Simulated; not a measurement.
**Input and output of a self-consistent single point for a sheet of ZrS2 (3 atoms in the cell) (unnamed code)**

Computed with PBE (plane waves, PAW; the unnamed code).

The input file:

Unnamed-code input:
```yaml
crystal:
  lattice:
    - [3.710541, 0.000000, 0.000000]
    - [-1.855271, 3.213423, 0.000000]
    - [0.000000, 0.000000, 16.947332]
  atoms:
    - { symbol: Zr, position_ang: [0.000000, 0.000000, 8.473666] }
    - { symbol: S, position_ang: [-0.000002, 2.142283, 9.947338] }
    - { symbol: S, position_ang: [1.855272, 1.071140, 6.999994] }
basis:
  ecutwfc: 420.0 eV
kpoints:
  mp_grid: { grid: [8, 8, 1] }
hamiltonian:
  xc: pbe
  pseudopotentials: { kind: paw }
scf:
  occupations: { method: gaussian, width: 0.272 eV }
output:
  forces: true
  eigenvalues: true
  stress: true
```

The program printed (abridged):

```
WARN the atoms were moved onto the symmetric positions of the space group found under crystal.symmetry.tolerance 1.0e-5 (fractional …
Pseudopotentials: kind: paw
Pseudopotential: Zr, paw, valence charge 12
Pseudopotential: S, paw, valence charge 6
Crystal: 3 atoms, lattice volume = 202.072 Å³
Basis set: ecut = 420 eV, 3933 PW (Γ), exchange–correlation on 50×50×240 points (8 copies of the dense FFT grid, shifted against one another)
Bands: 16, of which v1, the nominal top of the filled ones, is band 12 counted from 1 (11 counted from 0)
Symmetry: 12 space group operations
Space group: P-3m1 (ITA 164), of the structure as read, at distance tolerance 5.9e-5 Å
k-points: 10 of 64
Initial density: superposition of atomic densities (neutral atoms: chi_scale 0, normalization atom), corrected by the library's trained network
Initial wavefunctions: pseudopotential atomic-orbital guess
Eigensolver: davidson
Functional: x = pbe(κ = 0.804, μ = 0.2195149727645171), c = pbe(β = 0.06672455060314922)
SCF iter   1: F=—  HF=-5992.624160 eV  |F-HF|=—  |Δ(HF+E_count)|=         —  Δρ=8.69e-4  dr2=2.25e-3  ethr=1.77e-3  ⟨swp⟩=6.2  Hψ=924  notcnv=0
all-band conjugate gradients solve this SCF's bands
preconditioner: auto → none
SCF iter   2: F=—  HF=-5992.625472 eV  |F-HF|=—  |Δ(HF+E_count)|=   1.31e-3  Δρ=4.75e-4  dr2=8.03e-4  ethr=9.38e-6  ⟨swp⟩=2.9  Hψ=386  notcnv=0
SCF iter   3: F=—  HF=-5992.625880 eV  |F-HF|=—  |Δ(HF+E_count)|=   4.08e-4  Δρ=3.32e-4  dr2=6.27e-4  ethr=3.35e-6  ⟨swp⟩=2.0  Hψ=220  notcnv=0
SCF iter   4: F=—  HF=-5992.626001 eV  |F-HF|=—  |Δ(HF+E_count)|=   1.21e-4  Δρ=1.42e-4  dr2=5.45e-5  ethr=2.61e-6  ⟨swp⟩=2.0  Hψ=220  notcnv=0
SCF iter   5: F=—  HF=-5992.626175 eV  |F-HF|=—  |Δ(HF+E_count)|=   1.74e-4  Δρ=3.33e-5  dr2=1.80e-6  ethr=2.27e-7  ⟨swp⟩=2.2  Hψ=228  notcnv=0
SCF iter   6: F=—  HF=-5992.626202 eV  |F-HF|=—  |Δ(HF+E_count)|=   2.76e-5  Δρ=5.94e-6  dr2=1.66e-7  ethr=7.50e-9  ⟨swp⟩=3.2  Hψ=342  notcnv=0
SCF iter   7: F=-5992.626202 eV  HF=-5992.626202 eV  |F-HF|=8.19e-9  |Δ(HF+E_count)|=   8.94e-8  Δρ=1.41e-6  dr2=8.60e-9  ethr=4.17e-10  ⟨swp⟩=7.2  Hψ=765  notcnv=0
SCF 1 converged in 7 iterations: F = -5992.626202 eV  dr2 = 8.60e-9
SCF converged after 7 iterations
Free energy (F): -5992.626202 eV
Harris-Foulkes:  -5992.626202 eV  (|F-HF|=8.19e-9)
Internal energy: -5992.626061 eV  (E = F + TS)
E sigma→0 (E₀):  -5992.626132 eV
Entropy (-TS):   -0.000141 eV (-0.047 meV/atom)
Fermi energy:    -1.400539 eV
--- Per-component energies (eV) ---
  E_band       = -377.409733
  E_kinetic    = 543.596463
  E_local      = -8093.956370  (includes V_loc(G=0)·N_el)
  E_nonlocal   = 134.423561
  E_hartree    = 3746.484369
  E_xc         = -355.713510
  E_vxc        = -365.381946  (∫ρ·V_xc dr)
  E_paw        = -4153.680033  (= ΣΔE_a)
  E_vpaw       = -89.054464  (= ΣTr[D̂ρ^β])
  E_aug_tail   = 0.000028  (compensation charges beyond the density's cutoff)
  E_ewald      = 2186.219431
  E_smearing   = -0.000141  (= −TS)
  E_closure    = -0.000000  (closes the sum)
  Σ components = -5992.626202   (vs F -5992.626202, Δ=0.00e0)
--- Forces (eV/Å), atoms counted from 1 ---
  atom   1  Zr     0.00000000     0.00000000     0.00000000
  atom   2  S     -0.00000000     0.00000000    -0.39426960
  atom   3  S      0.00000000    -0.00000000     0.39426960
  max |Σ_I F_I| component: 1.74e-28 eV/Å
--- Stress (GPa, compression-positive) ---
       -0.873850       0.000000       0.000000
        0.000000      -0.873850      -0.000000
        0.000000      -0.000000      -0.921367
  P = ⅓ Tr σ = -0.8897 GPa (-8.897 kbar)
  The stress holds the Pulay correction. Without it, at fixed plane waves, as pw.x and ABINIT print it: P = -0.8948 GPa
--- Band table (eV; the first three rows and the last of 10) ---
  k-point 0: bands = ["-50.9546", "-28.9832", "-28.8498", "-28.8498", "-14.1953", "-13.1356", "-5.5251", "-4.4421", "-4.4421", "-2.7290", "-1.9625", "-1.9625", "-0.2824", "-0.2824", "0.5720", "3.0874"]
  k-point 1: bands = ["-50.9523", "-28.9762", "-28.8831", "-28.8571", "-14.0516", "-13.1536", "-5.3413", "-4.7111", "-4.3579", "-2.8307", "-2.4461", "-2.3221", "-0.2254", "0.1644", "0.7843", "2.5466"]
  k-point 2: bands = ["-50.9467", "-28.9657", "-28.9559", "-28.8744", "-13.6971", "-13.1846", "-5.1278", "-4.8256", "-4.2121", "-4.0953", "-2.7652", "-2.3920", "-0.4553", "0.8084", "1.1803", "2.4959"]
  k-point 9: bands = ["-50.9373", "-29.0308", "-28.9696", "-28.9297", "-13.1949", "-13.0547", "-5.3811", "-4.9938", "-4.4837", "-3.8057", "-3.7535", "-3.2980", "0.2571", "1.1145", "1.2191", "2.9356"]
```

The run converged in 7 iterations.

The starting cell was generated: these elements placed on a structure prototype, without a prior relaxation; it need not be a known phase or ordering of this composition. Its lattice was rescaled in the plane by a random factor within 2.5 % of one.
